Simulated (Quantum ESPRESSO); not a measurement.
Output of a Quantum ESPRESSO run (abridged):

```
     Message from routine setup:
     using ibrav=0 with symmetry is DISCOURAGED, use correct ibrav instead
     G-vector sticks info
     --------------------
     sticks:   dense  smooth     PW     G-vecs:    dense   smooth      PW
     Sum        3595    3595    967               140669   140669   19837

     bravais-lattice index     =            0
     lattice parameter (alat)  =      11.7101  a.u.
     unit-cell volume          =    1124.4702 (a.u.)^3
     number of atoms/cell      =            8
     number of atomic types    =            2
     number of electrons       =        89.00
     number of Kohn-Sham states=           54
     kinetic-energy cutoff     =      95.0000  Ry
     charge density cutoff     =     380.0000  Ry
     scf convergence threshold =      1.0E-10
     mixing beta               =       0.7000
     number of iterations used =            8  plain     mixing
     Exchange-correlation= PBESOL
                           (   1   4  10   8   0   0   0)

     crystal axes: (cart. coord. in units of alat)
               a(1) = (   1.000000   0.000000   0.000000 )
               a(2) = (  -0.500000   0.866025   0.000000 )
               a(3) = (   0.000000   0.000000   0.808607 )

     reciprocal axes: (cart. coord. in units 2 pi/alat)
               b(1) = (  1.000000  0.577350 -0.000000 )
               b(2) = (  0.000000  1.154701  0.000000 )
               b(3) = (  0.000000 -0.000000  1.236695 )

     ./Mg.upf
     Pseudo is Norm-conserving, Zval = 10.0
     Using radial grid of 1510 points,  4 beta functions with:

     ./Cu.upf
     Pseudo is Norm-conserving + core correction, Zval = 19.0
     Using radial grid of 1492 points,  6 beta functions with:

     atomic species   valence    mass     pseudopotential
     Mg               10.00    24.30500     Mg( 1.00)
     Cu               19.00    63.54600     Cu( 1.00)

     12 Sym. Ops. (no inversion) found

   Cartesian axes

     site n.     atom                  positions (alat units)
         1        Mg     tau(   1) = (   0.0000000   0.2873934   0.0000000  )
         2        Mg     tau(   2) = (  -0.2511100   0.7223287   0.0000000  )
         3        Mg     tau(   3) = (   0.2511100   0.7223287   0.0000000  )
         4        Mg     tau(   4) = (   0.7422200   0.4285209   0.4043033  )
         5        Mg     tau(   5) = (   0.5000000   0.0089836   0.4043033  )
         6        Mg     tau(   6) = (   0.2577800   0.4285209   0.4043033  )
         7        Mg     tau(   7) = (   0.0000000   0.0000000   0.4043033  )
         8        Cu     tau(   8) = (   0.5000000   0.2886751   0.0000000  )

     number of k points=    12  Gaussian smearing, width (Ry)=  0.0073
                       cart. coord. in units 2pi/alat
        k(    1) = (   0.0000000   0.0000000   0.0000000), wk =   0.0250000
        k(    2) = (   0.0000000   0.0000000   0.2473391), wk =   0.0500000
        k(    3) = (   0.0000000   0.0000000   0.4946782), wk =   0.0500000
   [... 9 lines left out ...]

     Dense  grid:   140669 G-vectors     FFT dimensions: (  75,  75,  60)

     Initial potential from superposition of free atoms

     starting charge      88.9942, renormalised to      89.0000

     Self-consistent Calculation

     iteration #  1     ecut=    95.00 Ry     beta= 0.70
     Davidson diagonalization with overlap
     ethr =  1.00E-02,  avg # of iterations =  4.9

     total energy              =   -1208.50455772 Ry
     estimated scf accuracy    <       0.90969444 Ry

     iteration #  2     ecut=    95.00 Ry     beta= 0.70
     Davidson diagonalization with overlap
     ethr =  1.02E-03,  avg # of iterations =  3.2

     total energy              =   -1208.86132048 Ry
     estimated scf accuracy    <       3.60195474 Ry

     iteration #  3     ecut=    95.00 Ry     beta= 0.70
     Davidson diagonalization with overlap
     ethr =  1.02E-03,  avg # of iterations =  2.0

     total energy              =   -1209.14995512 Ry
     estimated scf accuracy    <       0.31060162 Ry

   [... 7 blocks of this kind left out ...]

     iteration # 11     ecut=    95.00 Ry     beta= 0.70
     Davidson diagonalization with overlap
     ethr =  2.33E-10,  avg # of iterations =  3.1

     total energy              =   -1209.17196712 Ry
     estimated scf accuracy    <          1.3E-09 Ry

     iteration # 12     ecut=    95.00 Ry     beta= 0.70
     Davidson diagonalization with overlap
     ethr =  1.50E-12,  avg # of iterations =  2.8

     End of self-consistent calculation

          k = 0.0000 0.0000 0.0000 ( 17573 PWs)   bands (ev):

  -105.5978 -69.0556 -69.0533 -69.0533 -69.0023 -68.9998 -68.9998 -68.9219
   -63.1563 -63.1440 -63.1440 -36.0455 -36.0316 -36.0243 -36.0243 -36.0237
   -36.0237 -36.0069 -36.0069 -36.0017 -35.9859 -35.9824 -35.9824 -35.9646
   -35.9609 -35.9599 -35.9599 -35.9543 -35.9543 -35.8992 -35.8921 -35.8921
    -0.6242   3.4984   3.6490   3.6490   3.9603   3.9603   4.3968   4.5583
     4.5839   4.5839   4.9985   5.0040   5.0040   5.9502   9.5553   9.6385
     9.6385   9.9116  10.2357  10.4235  10.4235  10.5608

          k = 0.0000 0.0000 0.2473 ( 17561 PWs)   bands (ev):

  -105.5978 -69.0556 -69.0533 -69.0533 -69.0023 -68.9998 -68.9998 -68.9219
   -63.1563 -63.1440 -63.1440 -36.0459 -36.0303 -36.0253 -36.0253 -36.0238
   -36.0238 -36.0070 -36.0070 -36.0014 -35.9857 -35.9816 -35.9816 -35.9649
   -35.9618 -35.9596 -35.9596 -35.9543 -35.9543 -35.8994 -35.8920 -35.8920
    -0.3823   3.0496   3.7170   3.7170   3.7900   3.8903   3.8903   4.6168
     4.8539   4.8539   4.8787   5.1420   5.1420   7.8825   8.0479   8.0861
     8.3368   8.3368   8.5955   8.5955  12.4445  12.6331

   [... 10 blocks of this kind left out ...]

     the Fermi energy is     6.4208 ev

!    total energy              =   -1209.17196712 Ry
     estimated scf accuracy    <          9.6E-11 Ry
     smearing contrib. (-TS)   =      -0.00139578 Ry
     internal energy E=F+TS    =   -1209.17057134 Ry

     The total energy is F=E-TS. E is the sum of the following terms:
     one-electron contribution =    -949.46260572 Ry
     hartree contribution      =     460.63613318 Ry
     xc contribution           =    -155.16780990 Ry
     ewald contribution        =    -565.17628891 Ry

     convergence has been achieved in  12 iterations

     Forces acting on atoms (cartesian axes, Ry/au):

     atom    1 type  1   force =     0.00000000    0.00074523    0.00000000
     atom    2 type  1   force =     0.00064539   -0.00037261   -0.00000000
     atom    3 type  1   force =    -0.00064539   -0.00037261    0.00000000
     atom    4 type  1   force =    -0.00238329   -0.00137599   -0.00000000
     atom    5 type  1   force =     0.00000000    0.00275198    0.00000000
     atom    6 type  1   force =     0.00238329   -0.00137599    0.00000000
     atom    7 type  1   force =     0.00000000    0.00000000    0.00000000
     atom    8 type  2   force =     0.00000000    0.00000000    0.00000000

     Total force =     0.004938     Total SCF correction =     0.000004

          total   stress  (Ry/bohr**3)                   (kbar)     P=      -10.63
  -0.00002094  -0.00000000  -0.00000000           -3.08       -0.00       -0.00
  -0.00000000  -0.00002094  -0.00000000           -0.00       -3.08       -0.00
  -0.00000000  -0.00000000  -0.00017482           -0.00       -0.00      -25.72

   JOB DONE.
```

Problem. Write an input that gives this output.

Solution. Other spellings and defaults could give the same log, and not every line can be read from it. The input that was run (DFT, PBEsol, plane waves, PseudoDojo standard norm-conserving (PBESOL) pseudopotentials):

```fortran
&CONTROL
 calculation = 'scf'
 prefix = 'mg7cu'
 outdir = './tmp'
 pseudo_dir = './'
 tprnfor = .true.
 tstress = .true.
/
&SYSTEM
 ibrav = 0
 nat = 8
 ntyp = 2
 ecutwfc = 95
 occupations = 'smearing'
 smearing = 'gaussian'
 degauss = 0.0073499
/
&ELECTRONS
 conv_thr = 1e-10
 mixing_beta = 0.7
/
ATOMIC_SPECIES
Mg    24.3050  Mg.upf
Cu    63.5460  Cu.upf
ATOMIC_POSITIONS {crystal}
Mg    0.165926667    0.331853333    0.000000000
Mg    0.165926667    0.834073333    0.000000000
Mg    0.668146667    0.834073333    0.000000000
Mg    0.989626667    0.494813333    0.500000000
Mg    0.505186667    0.010373333    0.500000000
Mg    0.505186667    0.494813333    0.500000000
Mg    0.000000000    0.000000000    0.500000000
Cu    0.666666667    0.333333333    0.000000000
K_POINTS {automatic}
4 4 5  0 0 0
CELL_PARAMETERS {angstrom}
   6.196709838     0.000000000     0.000000000
  -3.098354919     5.366508140     0.000000000
   0.000000000     0.000000000     5.010700000
```

The starting cell comes from a database of computed structures (which also holds hypothetical and non-ambient phases and stackings), without a prior relaxation at this level. Spin polarisation is off.
